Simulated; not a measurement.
Starting structure for the (0001) surface of hcp Mg, one row in 3 of the top plane missing (bottom of the slab: a bare face, its two planes held).

```xyz
17
Lattice="3.1990 0.0000 0.0000 -4.7985 8.3113 0.0000 0.0000 0.0000 29.0000" Properties=species:S:1:pos:R:3 pbc="T T T"
Mg     1.5995     0.9235     8.0261
Mg     0.0000     3.6939     8.0261
Mg    -1.5995     6.4643     8.0261
Mg     0.0000     1.8470    10.6157
Mg    -1.5995     4.6174    10.6157
Mg    -3.1990     7.3878    10.6157
Mg     1.5995     0.9235    13.2052
Mg     0.0000     3.6939    13.2052
Mg    -1.5995     6.4643    13.2052
Mg     0.0000     1.8470    15.7948
Mg    -1.5995     4.6174    15.7948
Mg    -3.1990     7.3878    15.7948
Mg     1.5995     0.9235    18.3843
Mg     0.0000     3.6939    18.3843
Mg    -1.5995     6.4643    18.3843
Mg    -1.5995     4.6174    20.9739
Mg    -3.1990     7.3878    20.9739
```

The numbers are results of PBE (plane waves to 420 eV, PAW), not measurements.

Set-up: 17 atoms, 12.9 Å thick at the start; mesh 13x5x1; 0.1 eV smearing; dipole correction on; 6 atoms held, the rest relaxed; no symmetry held; no spin, no spin-orbit, no U. Held atoms (counted from 1): 1, 2, 3, 4, 5, 6.

Problem. Which atoms move most when this structure relaxes, how far, and what energy is gained?

Solution. the energy falls by 0.030 eV. It is one candidate, not shown to be the stable structure of the face. Moves over a fifth of the largest (Å, atoms counted from 1):

```
atom    Δx     Δy     Δz
----  ----  -----  -----
Mg17  0.00  -0.31  -0.01
Mg13  0.00   0.06   0.21
Mg16  0.00  -0.20  -0.03
Mg10  0.00   0.00   0.08
```

Path of the relaxation:

| step | E − E_final (eV) | largest force component (eV/Å) |
|---|---|---|
| 1 | 0.030 | 0.129 |
| 2 | 0.013 | 0.082 |
| 3 | 0.008 | 0.074 |
| 4 | 0.000 | 0.012 |
| 5 | 0.000 | 0.012 |
| 6 | 0.000 | 0.009 |
